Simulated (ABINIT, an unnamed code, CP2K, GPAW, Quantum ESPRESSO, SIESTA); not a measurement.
**One structure in several programs: W2C (P-3m1, 3 atoms in the cell)**

Self-consistent single point.

```
CELL_PARAMETERS angstrom
      3.10167     0.00000     0.00000
     -1.55084     2.68613     0.00000
      0.00000     0.00000     4.72662
ATOMIC_POSITIONS crystal
  W  0.33333 0.66667 0.74633
  W  0.66667 0.33333 0.25367
  C  0.00000 0.00000 0.00000
```

All programs got the same cell, k-point mesh and kind of occupations (in the unnamed code's words: kpoints.mp_grid.grid = 10 10 6; scf.occupations.method = gaussian; scf.occupations.width = 0.1 eV); potentials, basis and cutoffs are each program's usual ones.

| code | model | pressure (GPa) | largest force (eV/Å) | k-points | cutoff |
|---|---|---|---|---|---|
| Quantum ESPRESSO | PBE, PseudoDojo standard norm-conserving (PBE) pseudopotentials | -11.08 | 0.209 | 72 | 85 Ry |
| ABINIT | PBE, PAW (JTH v2.0 PBE PAW) | -11.19 | 0.197 | 72 | 21 Ha |
| GPAW | PBE, GPAW PAW datasets PBE (gpaw-data 1.0.1) | – | 0.225 | 72 | 900 eV |
| SIESTA | GGA PBE, numerical atomic orbitals TZP, PseudoDojo PBE standard norm-conserving potentials (rewritten from UPF to PSML) | -11.46 | 0.007 | 338 | grid 300 Ry |
| unnamed code | PBE, PAW files | -11.35 | 0.240 | 72 | 420 eV |
| CP2K | PBE, GPW, DZVP-MOLOPT-SR-GTH basis, GTH-PBE potentials (GTH_POTENTIALS) | -14.11 | 0.346 | 304 | grid 500 Ry |

A dash marks a value that a program does not give, or that is left out as unsure.

The spread over the programs that give each value: pressure within 3.03 GPa; largest force within 0.339 eV/Å.

The starting cell comes from a database of computed structures (which also holds hypothetical and non-ambient phases and stackings), without a prior relaxation at this level. Its lattice was rescaled by a random factor within 2.5 % of one. On the unnamed code's run: Spin-orbit coupling is off. Spin polarisation is off. In the base run, with a pressure of about -11 GPa the cell is away from its equilibrium volume at this level.

Why do the programs differ, and what cannot be compared?

Differences of this kind can come from the potentials, where these differ, and from what each basis and cutoff leave unconverged. The zero of total energies and Fermi levels follows the potentials and each program's conventions, so they are not compared here. SIESTA and CP2K use small atom-centred bases, whose incompleteness enters pressures, forces and empty levels differently from a plane-wave cutoff. The unnamed code's pressure is given at a fixed set of plane waves, as the other plane-wave codes print theirs; with its correction for the finite basis it is -11.19 GPa. The pressure of GPAW is left out: its cutoff lies under the one at which its stress was checked. The pressure of CP2K (cutoff grid 500 Ry) stands apart; its basis, cutoff or potentials may be behind it, which these runs do not show. The largest forces of SIESTA (0.007 eV/Å) and CP2K (0.346 eV/Å) stand apart too, and set the whole spread in force: the plane-wave runs lie between 0.197 and 0.240 eV/Å. SIESTA's near-zero force is thus no sign that the atoms are relaxed. The programs reduce the same mesh by symmetry to different extents, which changes the work and not the result.

Left out of this page: Elk and FLEUR (not drawn, or without a comparable value).

The unnamed code is an electronic-structure program.

Keys are those of the unnamed code.
